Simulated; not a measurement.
Unnamed-code run on ZrCl3 (P3, 8 atoms in the cell): self-consistent single point.

Method of the run: PBEsol, default PAW files made with PBE (plane waves; the unnamed code).

The change in words: lattice scaled by 0.98; kpoints.mp_grid.grid: 4 4 3 → 6 6 5; scf.occupations.width: 0.1 eV → 0.05 eV. Reference geometry:
```xyz
8
Lattice="6.2782 0.0000 0.0000 -3.1391 5.4371 0.0000 0.0000 0.0000 6.6381" Properties=species:S:1:pos:R:3 pbc="T T T"
Zr     3.1391     1.8124     0.0500
Zr     0.0000     3.6248     0.0000
Cl     2.0798     3.6023     1.5163
Cl     1.0594     1.8349     5.1218
Cl     2.1187     0.0000     1.5163
Cl     4.1595     0.0000     5.1218
Cl    -1.0594     1.8349     1.5163
Cl    -2.0798     3.6023     5.1218
```
Moments meant for the start (each program seeds them in its own way; μB, in the order of the atoms Zr Zr Cl Cl Cl Cl Cl Cl): 1.0 1.0 0.0 0.0 0.0 0.0 0.0 0.0.

Reference input (self-consistent single point, DFT, PBEsol, plane waves, default PAW files made with PBE): basis.ecutwfc = 420 eV; kpoints.mp_grid.grid = 4 4 3; hamiltonian.xc = pbesol; hamiltonian.pseudopotentials = {kind: paw} (the program's default PAW files); magnetization.spin_polarized = true; scf.occupations.method = gaussian; scf.occupations.width = 0.1 eV. This run's input differs from it in these lines:

Unnamed-code input:
```diff
@@ -3,5 +3,5 @@
   lattice:
-    - [6.278248, 0.000000, 0.000000]
-    - [-3.139124, 5.437123, 0.000000]
-    - [0.000000, 0.000000, 6.638075]
+    - [6.152683, 0.000000, 0.000000]
+    - [-3.076342, 5.328381, 0.000000]
+    - [0.000000, 0.000000, 6.505314]
   atoms:
@@ -18,3 +18,3 @@
 kpoints:
-  mp_grid: { grid: [4, 4, 3] }
+  mp_grid: { grid: [6, 6, 5] }
 hamiltonian:
@@ -25,3 +25,3 @@
 scf:
-  occupations: { method: gaussian, width: 0.1 }
+  occupations: { method: gaussian, width: 0.05 }
 output:
```

Output (repeated stretches shortened):

```
SCF iter   1: F=—  HF=-14642.396556 eV  |F-HF|=—  |Δ(HF+E_count)|=         —  Δρ=3.52e-2 (↑3.41e-2 ↓3.52e-2)  dr2=3.53e1  dr2_m=3.68e-2  M=1.915 μB ∫|m|=1.962 μB  β_m=0.30  ethr=3.10e-3  ⟨swp⟩=7.1  Hψ=12961  notcnv=0
Mixer restart at iter 1: flushing history
all-band conjugate gradients solve this SCF's bands
preconditioner: auto → Kerker (q_TF=auto, 2.244 Å⁻¹)
spin=Collinear: Kerker preconditioning applied to the charge; magnetization (m = ρ↑ − ρ↓) channel mixes plain (no charge-response kernel on spin).
   [... lines left out ...]
SCF iter  13: F=—  HF=-14635.818277 eV  |F-HF|=—  |Δ(HF+E_count)|=   3.12e-8  Δρ=1.78e-6 (↑1.78e-6 ↓3.58e-7)  dr2=2.02e-8  dr2_m=1.59e-9  M=1.993 μB ∫|m|=2.068 μB  β_m=0.98  ethr=3.64e-11  ⟨swp⟩=9.8  Hψ=13203  notcnv=0
SCF iter  14: F=-14635.818277 eV  HF=-14635.818277 eV  |F-HF|=3.97e-9  |Δ(HF+E_count)|=   1.21e-9  Δρ=8.16e-7 (↑8.16e-7 ↓1.67e-7)  dr2=6.02e-9  dr2_m=2.71e-10  M=1.993 μB ∫|m|=2.068 μB  ethr=3.06e-11  ⟨swp⟩=2.4  Hψ=5731  notcnv=0
SCF 1 converged in 14 iterations: F = -14635.818277 eV  dr2 = 6.02e-9
Magnetization: 1.9925 μB (33.9963 up, 32.0037 down)
Absolute magnetization: 2.0673 μB (∫|ρ↑−ρ↓|, with the PAW one-centre terms)
Spin contamination: 0.0060 ħ² per cell (⟨S²⟩ above its minimum at these occupations)
Per-site moments (μB) at R_I (Å): [(0.4647303167002645, 1.0287249654896948), (0.47475699050586745, 1.0405018603127698), (0.027070906738162582, 1.0287249654896948), (0.025476045755220524, 1.04050186031277), (0.02707090673816249, 1.0287249654896948), [...]
Free energy (F): -14635.818277 eV
Internal energy: -14635.812423 eV  (E = F + TS)
E sigma→0 (E₀):  -14635.815350 eV
Entropy (-TS):   -0.005854 eV (-0.732 meV/atom)
Fermi energy:    5.947340 eV
--- Forces (eV/Å), atoms counted from 1 ---
  atom   1  Zr     0.00000000     0.00000000    -0.62411085
   [... lines left out ...]
  atom   8  Cl    -0.06165670    -0.02117185     0.04239870
--- Stress (GPa, compression-positive) ---
       -0.018974      -0.000000       0.000000
        0.000000      -0.018974      -0.000000
        0.000000      -0.000000       0.569567
  P = ⅓ Tr σ = 0.1772 GPa (1.772 kbar)
  The stress holds the Pulay correction. Without it, at fixed plane waves, as pw.x and ABINIT print it: P = 0.1674 GPa
```

The run converged in 14 iterations. Against the reference run the free energy falls by 13.5 meV/atom, the pressure goes from -2.98 to 0.18 GPa, the largest force goes from 0.581 to 0.624 eV/Å and the size of the net moment stays at 0.25 μB/atom.

The starting cell comes from a database of computed structures (which also holds hypothetical and non-ambient phases and stackings), without a prior relaxation at this level. Its lattice was rescaled by up to half a per cent. One atom was moved a little off its site on purpose. For this run, on top of that: lattice scaled by 0.98. The magnetic order is the one reached from the typed start; others were not searched systematically. The unnamed code's pressure includes its estimate of the finite-basis (Pulay) stress.

Cost on one core of a shared machine: roughly 90 s.
